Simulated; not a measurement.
## Response to strain in AlP

The parent structure is AlP in the zinc blende structure (space group F-43m, No. 216; a = 5.479 Å). Axes: x, y, z lie along the cube axes.

Strains are applied to the cell and any free atomic positions relax; under biaxial strain the out-of-plane vector relaxes too; under stress the whole cell relaxes.

Computed with plane-wave PAW DFT at the r2SCAN level (unnamed code 500 eV), no spin-orbit coupling.

Notes on the quantities. pressure: mean of the normal stresses, compression positive.

| case | gap character | pressure | band gap |
|---|---|---|---|
| base | – | 0.00 GPa | 1.93 eV |
| biaxial strain +0.44 %, plane normal [001], relaxed out of plane | indirect, Γ → M | -0.40 GPa | 1.87 eV |
| biaxial strain +2.49 %, plane normal [001], relaxed out of plane | indirect, Γ → M | -2.14 GPa | 1.65 eV |
| biaxial strain +3.10 %, plane normal [001], relaxed out of plane | indirect, Γ → M | -2.62 GPa | 1.59 eV |
| biaxial strain −0.70 %, plane normal [110], relaxed out of plane | indirect, Γ → X | 0.89 GPa | 1.84 eV |
| biaxial strain +0.40 %, plane normal [110], relaxed out of plane | indirect, Γ → T | -0.51 GPa | 1.90 eV |
| uniaxial strain ε_xx = −0.62 % | indirect, Γ → M | 0.57 GPa | 1.87 eV |
| uniaxial strain ε_yy = +5.44 % | indirect, Γ → X | -4.38 GPa | 1.83 eV |
| uniaxial stress, 8 GPa compression along x | indirect, Γ → M | – | 0.90 eV |
| uniaxial stress, 1 GPa compression along x | indirect, Γ → M | – | 1.82 eV |

A biaxial case was relaxed in a doubled cell and then solved in the primitive one. Beyond what the load breaks, stability against distortions was not tested. Labels are those of the standard path for the cell's own space group.
